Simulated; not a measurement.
The structure below was relaxed with r2SCAN+rVV10, spin-orbit coupling left out.

```xyz
3
Lattice="1.5839 0.9145 8.4667 -1.5839 0.9145 8.4667 0.0000 -1.8290 8.4667" Properties=species:S:1:pos:R:3 pbc="T T T"
Mo     0.0000     0.0000     0.0001
Pb     0.0000     0.0000    19.3268
Pb     0.0000     0.0000    14.5390
```

Find the space group and the Wyckoff positions. Put Mo at the origin and let the hexagonal c axis point along −z of the Cartesian frame above.

Space group R3m, hexagonal axes (No. 160); a = b = 3.1679 Å, c = 25.4001 Å, α = β = 90.00°, γ = 120.00°

| atom | site | symmetry | x | y | z |
|---|---|---|---|---|---|
| Mo | 3a | 3m | 0.0000 | 0.0000 | 0.0000 |
| Pb | 3a | 3m | 0.0000 | 0.0000 | 0.2391 |
| Pb | 3a | 3m | 0.0000 | 0.0000 | 0.4276 |

Stability against distortions was not tested. All final runs are without spin polarisation. The cell was made from MoS2 by this change: S → Pb; the result is a hypothetical phase, not in the database extracts checked. MoPb2 changed shape or symmetry markedly on relaxing and may have left the parent's structure type. MoPb2 has a high density of states at the Fermi level and may be magnetic at this level.
